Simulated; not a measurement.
PBE against r2SCAN: KNbO3, pressure 0.9 GPa

Take KNbO3 in the cubic perovskite structure (space group Pm-3m, No. 221; a = 4.026 Å) as the base.

(Cell as relaxed with PBE.)

Levels (PAW): PBE (420 eV, no spin-orbit coupling); r2SCAN (500 eV, scalar-relativistic without spin-orbit coupling).

Each level relaxes its own structure.

| base | PBE | r2SCAN |
|---|---|---|
| volume per atom | 13.06 Å³ | 12.76 Å³ |
| lattice parameter a | 4.026 Å | 3.996 Å |
| band gap | 1.53 eV | 1.95 eV |

One thing is altered: cell and atoms relaxed at a pressure of 0.9 GPa.

| quantity | PBE | r2SCAN |
|---|---|---|
| smallest direct gap | 2.19 eV | 2.64 eV |
| volume per atom | 12.99 Å³ | 12.71 Å³ |
| gap character | indirect, R → Γ | indirect, R → Γ |
| shift of the gap caused by the change | +0.01 eV | +0.01 eV |

PBE's smallest direct gap lies 0.45 eV below r2SCAN's; PBE's volume per atom lies 0.28 Å³ above r2SCAN's (2.2 %); the two agree on the gap character and shift of the gap caused by the change. Neither level is exact; r2SCAN is the comparison here, not a measurement.

Load acts through the strain it causes; cell and atoms are relaxed under it. Whether these cells are dynamically stable was not tested. Many cubic perovskites are stable only at high temperature; tilts and polar distortions were not tested. This is not the structure that KNbO3 has at room temperature and ambient pressure.
